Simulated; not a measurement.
C vacancy in 3C silicon carbide: one set of geometries, relaxed with PBE, evaluated (PAW, plane waves to 420 eV, 500 eV under r2SCAN) with PBE, r2SCAN.

Details: 64-site cell; 2×2×2 shifted k-points; start: the C site; energies good to tenths of an eV. The neutral vacancy was run only without spin polarisation, so a lower magnetic state isn't ruled out. Under PBE an electron sits in a host band at charge 0 too, so the PBE formation energy isn't that of a vacancy that holds all its electrons.

| quantity | PBE | r2SCAN |
|---|---|---|
| host gap (eV) | 1.37 | 1.72 |
| ε(0/−1) above the VBM (eV) | not bound | not settled |
| neutral formation energy against graphite (eV) | 4.30 | 4.99 |
| carrier at charge −1 | electron in a host band | not settled |

PBE narrows the gap by 0.35 eV against r2SCAN, the highest level run.

"Not settled" means that the r2SCAN runs don't decide where the carrier sits: no spin-polarised start was tried at charge 0, and at charge −1 the level lies near a band edge or past it.

"Not bound" means that the carrier spreads over host band states in this cell; a shallow level, bound over tens of ångströms, can't be resolved here.

The program is an electronic-structure code.
